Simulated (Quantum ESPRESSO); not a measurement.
# Worked example: self-consistent single point of GaN (R3m, 2 atoms in the cell) in Quantum ESPRESSO

Method of the run: PBE, SSSP 1.1.2 efficiency (PBE) pseudopotentials (plane waves; Quantum ESPRESSO).

This input was run:

```fortran
&control
  calculation = 'scf'
  prefix = 'scf'
  outdir = './out'
  pseudo_dir = './'
  tprnfor = .true.
  tstress = .true.
/
&system
  ibrav = 5
  celldm(1) = 6.0095974887
  celldm(4) = 0.500000000000
  nat = 2
  ntyp = 2
  ecutwfc = 70
  ecutrho = 560
  occupations = 'smearing'
  smearing = 'fermi-dirac'
  degauss = 0.00147
/
&electrons
  conv_thr = 1.0e-11
/
ATOMIC_SPECIES
Ga    69.7230  Ga.pbe-dn-kjpaw_psl.1.0.0.UPF
N     14.0070  N.pbe-n-radius_5.UPF
ATOMIC_POSITIONS crystal
Ga    0.0064190000    0.0064190000    0.0064190000
N     0.2500000000    0.2500000000    0.2500000000
K_POINTS automatic
5 5 5  0 0 0
```

Log, with long lists cut:

```
     file Ga.pbe-dn-kjpaw_psl.1.0.0.UPF: wavefunction(s)  4S renormalized
     G-vector sticks info
     --------------------
     sticks:   dense  smooth     PW     G-vecs:    dense   smooth      PW
     Sum        1393     691    211                34333    12051    2085

     bravais-lattice index     =            5
     lattice parameter (alat)  =       6.0096  a.u.
     unit-cell volume          =     153.4692 (a.u.)^3
     number of atoms/cell      =            2
     number of atomic types    =            2
     number of electrons       =        18.00
     number of Kohn-Sham states=           13
     kinetic-energy cutoff     =      70.0000  Ry
     charge density cutoff     =     560.0000  Ry
     scf convergence threshold =      1.0E-11
     mixing beta               =       0.7000
     number of iterations used =            8  plain     mixing
     Exchange-correlation= PBE
                           (   1   4   3   4   0   0   0)

     crystal axes: (cart. coord. in units of alat)
               a(1) = (   0.500000  -0.288675   0.816497 )
               a(2) = (   0.000000   0.577350   0.816497 )
               a(3) = (  -0.500000  -0.288675   0.816497 )

     reciprocal axes: (cart. coord. in units 2 pi/alat)
               b(1) = (  1.000000 -0.577350  0.408248 )
               b(2) = (  0.000000  1.154701  0.408248 )
               b(3) = ( -1.000000 -0.577350  0.408248 )

     ./Ga.pbe-dn-kjpaw_psl.1.0.0.UPF
     Pseudo is Projector augmented-wave + core cor, Zval = 13.0
     Shape of augmentation charge: PSQ
     Using radial grid of 1205 points,  6 beta functions with:
     Q(r) pseudized with 0 coefficients

     ./N.pbe-n-radius_5.UPF
     Pseudo is Ultrasoft + core correction, Zval =  5.0
     Using radial grid of 1085 points,  4 beta functions with:
     Q(r) pseudized with 0 coefficients

     atomic species   valence    mass     pseudopotential
     Ga               13.00    69.72300     Ga( 1.00)
     N                 5.00    14.00700     N ( 1.00)

      6 Sym. Ops. (no inversion) found

   Cartesian axes

     site n.     atom                  positions (alat units)
         1        Ga     tau(   1) = (   0.0000000  -0.0000000   0.0157233  )
         2        N      tau(   2) = (   0.0000000  -0.0000000   0.6123724  )

     number of k points=    19  Fermi-Dirac smearing, width (Ry)=  0.0015
                       cart. coord. in units 2pi/alat
        k(    1) = (   0.0000000   0.0000000   0.0000000), wk =   0.0160000
        k(    2) = (  -0.2000000  -0.1154701   0.0816497), wk =   0.0960000
        k(    3) = (  -0.4000000  -0.2309401   0.1632993), wk =   0.0960000
   [... 16 lines left out ...]

     Dense  grid:    34333 G-vectors     FFT dimensions: (  45,  45,  45)

     Smooth grid:    12051 G-vectors     FFT dimensions: (  36,  36,  36)

     Initial potential from superposition of free atoms

     starting charge      17.9970, renormalised to      18.0000

     Self-consistent Calculation

     iteration #  1     ecut=    70.00 Ry     beta= 0.70
     Davidson diagonalization with overlap
     ethr =  1.00E-02,  avg # of iterations =  3.6

     total energy              =    -297.80294770 Ry
     estimated scf accuracy    <       0.55595086 Ry

     iteration #  2     ecut=    70.00 Ry     beta= 0.70
     Davidson diagonalization with overlap
     ethr =  3.09E-03,  avg # of iterations =  5.0

     total energy              =    -298.03941879 Ry
     estimated scf accuracy    <       0.61676321 Ry

     iteration #  3     ecut=    70.00 Ry     beta= 0.70
     Davidson diagonalization with overlap
     ethr =  3.09E-03,  avg # of iterations =  2.2

     total energy              =    -298.15103983 Ry
     estimated scf accuracy    <       0.01670454 Ry

   [... 26 blocks of this kind left out ...]

     iteration # 30     ecut=    70.00 Ry     beta= 0.70
     Davidson diagonalization with overlap
     ethr =  2.37E-11,  avg # of iterations =  1.0

     total energy              =    -298.18083396 Ry
     estimated scf accuracy    <          5.2E-10 Ry

     iteration # 31     ecut=    70.00 Ry     beta= 0.70
     Davidson diagonalization with overlap
     ethr =  2.90E-12,  avg # of iterations =  4.6

     End of self-consistent calculation

          k = 0.0000 0.0000 0.0000 (  1471 PWs)   bands (ev):

    -6.2205  -3.7374  -3.7136  -3.7136  -3.4015  -3.4015   9.6567   9.8343
     9.8343  11.5618  20.0698  20.0698  20.2299

          k =-0.2000-0.1155 0.0816 (  1504 PWs)   bands (ev):

    -5.8367  -3.6944  -3.6719  -3.5025  -3.4020  -3.4009   6.8920   9.2957
     9.4907  13.4951  18.8065  20.3880  20.7135

   [... 17 blocks of this kind left out ...]

     the Fermi energy is    10.4081 ev

!    total energy              =    -298.18083396 Ry
     estimated scf accuracy    <          7.0E-12 Ry
     smearing contrib. (-TS)   =      -0.00000000 Ry
     internal energy E=F+TS    =    -298.18083396 Ry

     The total energy is F=E-TS. E is the sum of the following terms:
     one-electron contribution =     -90.21534915 Ry
     hartree contribution      =      64.88455302 Ry
     xc contribution           =     -43.94627834 Ry
     ewald contribution        =    -116.90629914 Ry
     one-center paw contrib.   =    -111.99746034 Ry

     convergence has been achieved in  31 iterations

     Forces acting on atoms (cartesian axes, Ry/au):

     atom    1 type  1   force =     0.00000000   -0.00000000   -0.02824800
     atom    2 type  2   force =     0.00000000    0.00000000    0.02824800

     Total force =     0.039949     Total SCF correction =     0.000000

          total   stress  (Ry/bohr**3)                   (kbar)     P=       59.91
   0.00026545   0.00000000   0.00000000           39.05        0.00        0.00
  -0.00000000   0.00026545   0.00000000           -0.00       39.05        0.00
   0.00000000   0.00000000   0.00069092            0.00        0.00      101.64

   JOB DONE.
```

The run converged in 31 iterations.

The starting cell has typed, rounded lattice constants, without a prior relaxation at this level. Its lattice was rescaled by up to half a per cent. The crystal is zincblende GaN, not the stable wurtzite phase. One atom was moved a little off its site on purpose, which lowers the symmetry to R3m. With a pressure of about 6 GPa the cell is away from its equilibrium volume at this level.

Cost on one core of a shared machine: roughly 40 s.
